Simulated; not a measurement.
A structure of Pd 9R (hch) (a stacking that need not occur in nature) off equilibrium:

```xyz
9
Lattice="2.7900 0.0000 0.0000 -1.3950 2.4162 0.0000 0.0000 0.0000 20.5023" Properties=species:S:1:pos:R:3 pbc="T T T"
Pd     0.0000     0.0000     0.0000
Pd     0.0000     3.2216     2.2780
Pd     0.0000     1.6108     4.5561
Pd     0.0000     3.2216     6.8341
Pd     0.0000     1.6108     9.1121
Pd     0.0000     0.0000    11.3902
Pd     0.0000     1.6108    13.6682
Pd     0.0000     0.0000    15.9462
Pd     0.0000     3.2216    18.2243
```

Method: PBE (plane waves to 420 eV, PAW). No spin–orbit coupling. Its k-point mesh 27×27×5, Fermi–Dirac width 0.1 eV.

### Question
What forces act on the atoms (eV/Å, in the order given), and what is the pressure?

### Answer
```
atom     Fx     Fy      Fz
----  -----  -----  ------
Pd1   0.000  0.000   0.070
Pd2   0.000  0.000   0.000
Pd3   0.000  0.000  -0.070
Pd4   0.000  0.000   0.070
Pd5   0.000  0.000   0.000
Pd6   0.000  0.000  -0.070
Pd7   0.000  0.000   0.070
Pd8   0.000  0.000   0.000
Pd9   0.000  0.000  -0.070
```

Pressure: 0.49 GPa.
